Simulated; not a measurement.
Structure of amorphous Ag10Ge14Se32 (periodic cell):

```
Ag5Ge7Se16
1.0
   11.24459     0.00000     0.00000
    0.00000    11.24459     0.00000
    0.00000     0.00000    11.24459
Ag Ge Se
10 14 32
Cartesian
 11.14844   2.14061   1.36667
 10.76490   7.15305   5.03547
  7.32382   0.15832   1.42542
  3.10955   6.85219   3.20321
  5.60241  11.07107   4.10613
  2.55721   4.99446  10.50661
 10.07160   9.89299   4.29102
  2.81411   1.88690   6.71420
  1.78625   4.73444   6.09077
  7.80485  10.70159   5.95877
  1.09676   5.28555   2.22412
  5.67268   4.11924   2.66752
  4.57245   6.84537   8.08433
  5.02929   7.75521  11.18246
  3.07279   2.02072   3.38674
  9.24937   4.32573   4.59358
  6.99870   7.54741   5.33141
  2.96808  10.46255   1.19144
  9.97158   2.11840   8.09931
 10.79011   9.55468   0.44557
  6.72846   1.52426   8.86798
  4.39042   3.63378   9.41398
 10.81576   9.18405   8.10692
  9.67483   5.96012  10.05672
  5.21627  10.20389   0.26724
  0.68525   9.91643   6.04286
  9.98915  11.17457   2.00711
  8.77573   7.09280   6.82949
  5.40235   6.72982   2.05759
  8.57880   2.17635   3.76581
 10.41736   4.27141   6.73321
  4.29725   4.65204   7.08138
  6.52403   6.86773   9.56442
  9.16996   7.86245   0.44220
  9.92706   5.87638   2.89401
  8.37930   9.28780   8.17501
  0.26285   6.97030   8.65482
  0.26597  10.81438   9.73151
  2.02422   7.28707   5.43957
  4.34603   1.19537   8.78774
  8.07177  11.18479   9.97663
  0.17698   4.36874  11.21614
  4.87471   2.26239   4.90282
  0.34542   1.17050   6.33733
  7.68780   2.91746   1.62461
  6.84655   5.10879   4.83127
  7.50709   9.29556   3.74179
  6.82255   3.62931   9.99414
  1.02143   3.20172   3.73855
  7.76218   1.89573   6.74354
  5.03764   8.46649   6.34011
  2.11240   1.20436   0.09306
  1.60078   8.46684   1.19177
  2.83651  10.84964   3.55753
  3.79166   2.70476   1.19587
  2.97250   7.54563   9.85031
```

Calculation: PBE-D3(BJ), scalar-relativistic without spin-orbit coupling, PAW (unnamed code default set, large-core Se) (plane waves to 420 eV). Neutral PBE cell, which sets geometry, pressure and energy: sampling: a 2×2×2 Γ-centred mesh; Fermi-Dirac width 0.05 eV; no spin polarisation.

It comes from a melt-quench run on a machine-learned potential (CHGNet), relaxed afterwards by DFT. The hot cell started wider than the set density and was brought back towards it in steps. It is the lowest in DFT energy of 4 quenches. It is a model cell: composition and starting density were chosen by hand, and all elements were melted together. The geometry includes D3(BJ) dispersion. Its density started from a set value of 4.94 and ended at 5.40 g/cm³. The quench (nominally 17 K/ps over its main leg) was far faster than any real one, so the model tends to hold more defects than a real film. Values belong to this one cell and scatter from quench to quench. The volume was free in the relaxation, at fixed shape.

Question: Give the pressure and the spacing of the highest filled and lowest empty levels.

Answer: 
The pressure on a 2×2×2 Γ-centred mesh comes out as 0.02 GPa and the largest force and stress component on that mesh (the relaxation ran on one k-point at (1/4, 1/4, 1/4)) comes out as 0.11 eV/Å and 0.4 GPa. The gap on a 2×2×2 Γ-centred mesh (PBE) is 0.54 eV and the gap at the zone centre (PBE) is 0.73 eV. The distance between the nearest levels spread over more than a fifth of the atoms or a third of the atoms of their main element (six at least) (PBE, zone centre) comes out as 0.73 eV.

Question: At PBE and the zone centre, how localised are the states just below and above the Fermi level (participation number: the atoms over which a state spreads)?

Answer: The highest filled state is spread over 14.2 atoms' worth, largest on Se39, with weights by element (charge in smoothed Voronoi cells) Se 0.67, Ag 0.21, Ge 0.12. The lowest empty state is spread over 25.0 atoms' worth, largest on Se52, with weights by element (charge in smoothed Voronoi cells) Se 0.68, Ge 0.24, Ag 0.09.

Neighbours within Ag-Ag 3.34 Å, Ag-Ge 3.18 Å, Ag-Se 3.00 Å, Ge-Ge 2.85 Å, Ge-Se 2.88 Å, Se-Se 2.76 Å count as bonded.

Added carriers, by PBE-D3(BJ), scalar-relativistic without spin-orbit coupling, PAW (unnamed code default set, large-core Se) on one k-point at (1/4, 1/4, 1/4). Charged cells keep the cell fixed and stand in a uniform background, with no image correction, at a width of 0.01 eV; where the count is odd the moment is locked at 1 μB, unless the neutral cell bore moments. Each starts from the undistorted neutral geometry alone. PBE's self-interaction favours spread-out carriers, so it can miss traps that a hybrid finds.

Question: What happens at PBE when the cell takes an extra electron and the atoms relax?

Answer: Relaxation lowers the charged cell by 0.21 eV. The largest moves are Se55 0.24 Å, Se38 0.16 Å, Se46 0.14 Å, Se52 0.13 Å. The level that holds the added charge spreads over 16.6 atoms' worth, most on Se52 (weight 0.13): a carrier spread over the cell. Bonds broken: Se52-Se55. Made neutral again at that geometry, the cell lies +0.17 eV from the neutral start (a closed shell was imposed there, with levels 0.28 eV apart, so this is an upper bound).

Question: What happens at PBE when the cell takes a hole and the atoms relax?

Answer: Relaxation lowers the charged cell by 0.11 eV. The largest moves are Ag4 0.31 Å, Ag2 0.30 Å, Se39 0.26 Å, Se51 0.25 Å. The level that was emptied spreads over 9.8 atoms' worth, most on Se39 (weight 0.26): a partly localised carrier. No bond crosses its cut-off with a change of over 0.15 Å. Made neutral again at that geometry, the cell lies +0.16 eV from the neutral start (a closed shell was imposed there, with levels 0.37 eV apart, so this is an upper bound).
